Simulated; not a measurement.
The reference is GaAs in the zinc blende structure (space group F-43m, No. 216; a = 5.7456 Å).

The other end (x = 1) is AlAs in the zinc blende structure (space group F-43m, No. 216): 23.50 Å³/atom, gap 1.50 eV.

All numbers come from Kohn–Sham DFT with the PBE functional, run with PAW and 420 eV plane waves, no spin-orbit coupling.

For the base:

The band gap comes out as 0.16 eV. The gap character is direct at Γ.

Modification: Al replaces 25.0 % of the Ga, ordered in a cell of 8 atoms (starting symmetry Pmm2) and fully relaxed.

Starting cell:

```xyz
8
Lattice="0.0000 -2.8707 -2.8707 -5.7413 0.0000 0.0000 0.0000 5.7413 -5.7413" Properties=species:S:1:pos:R:3 pbc="T T T"
As    -1.4353     4.3060    -7.1766
As    -4.3060     4.3060    -4.3060
As    -1.4353     1.4353    -4.3060
As    -4.3060     1.4353    -1.4353
Ga     0.0000     0.0000     0.0000
Al    -2.8707     2.8707    -5.7413
Ga     0.0000     2.8707    -2.8707
Ga    -2.8707     0.0000    -2.8707
```

Task: How does this affect the band gap, gap character and mean first-shell distances?

Result: The band gap rises by 0.38 eV to 0.54 eV; the gap character (in this cell's own zone, which can be folded) stays direct at Γ; the mean first-shell distances is Ga–As 2.488 Å (end compound 2.488 Å), Al–As 2.480 Å (end compound 2.480 Å).

These are small ordered cells, not random alloys; other orderings at the same x differ. Stability against distortions was not tested. A zero or small gap of GaAs can be the functional's error rather than a property of the material. k-point labels follow each cell's own Brillouin zone.
